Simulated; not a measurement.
BaO₂ (I4/mmm, No. 139), treated with r²SCAN (PAW).

Numerical settings: plane-wave cutoff 560 eV, 12×12×12 k mesh, Fermi–Dirac smearing 0.01 eV, scalar-relativistic PAW data made under PBE.

Cell (measured lattice):

```yaml
crystal:
  lattice:
    - [-1.90570, 1.90570, 3.41075]
    - [1.90570, -1.90570, 3.41075]
    - [1.90570, 1.90570, -3.41075]
  atoms:
    - { symbol: Ba, position: [0.00000, 0.00000, 0.00000] }
    - { symbol: O, position: [0.60900, 0.60900, 0.00000] }
    - { symbol: O, position: [0.39100, 0.39100, 0.00000] }
```

Problem. What does this level give for the band gap and direct gap at Γ?

Solution. 
band gap: 2.71 eV
direct gap at Γ: 5.00 eV

Note: cell and atoms aren't relaxed at this level (largest force component 0.20 eV/Å).

Spin–orbit coupling is not included.

Static lattice: no zero-point or thermal effects.
